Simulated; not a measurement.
Consider PtS2 in the CdI2 type structure (space group P-3m1, No. 164; a = 3.552 Å, c = 5.128 Å; layered, stacked along the Cartesian z axis).

Level of theory: r2SCAN+rVV10, no SOC.

Base values:

```
Quantity           Result
---------------  --------
Volume per atom  18.68 Å³
Band gap          0.80 eV
```

Perturbation: the layers are restacked (two layers a cell, second turned by 180° and not shifted, start P6_3/mmc; a/√3 is a third of the long diagonal of a hexagonal layer's cell, and shifts in brackets are in units of the in-plane vectors) and relaxed.

Starting cell:

```xyz
6
Lattice="-1.7761 -3.0764 0.0000 -1.7761 3.0764 0.0000 0.0000 0.0000 -10.2559" Properties=species:S:1:pos:R:3 pbc="T T T"
S     -1.7761    -1.0255     0.0000
Pt     0.0000     0.0000    -9.0300
S     -1.7761     1.0255    -7.8041
S     -1.7761     1.0255    -5.1280
Pt     0.0000     0.0000    -3.9021
S     -1.7761    -1.0255    -2.6761
```

Task: What does the calculation give for the volume per atom after the change?

Result: The volume per atom goes up by 3.58 Å³, from 18.68 Å³ to 22.26 Å³.

Task: What happens to the band gap?

Result: The band gap goes up by 0.71 eV, from 0.80 eV to 1.51 eV.

Task: How does this affect the energy relative to the base?

Result: The energy increases by 39 meV/atom.

Task: Predict the new gap character.

Result: The gap character (in this cell's own zone, which can be folded) is indirect, K–Γ (60 % along) → Γ–M (46 % along).

Spin-orbit coupling, missing from the scalar runs, can matter with Pt. Whether these cells are dynamically stable was not tested. k-point labels follow each cell's own Brillouin zone.
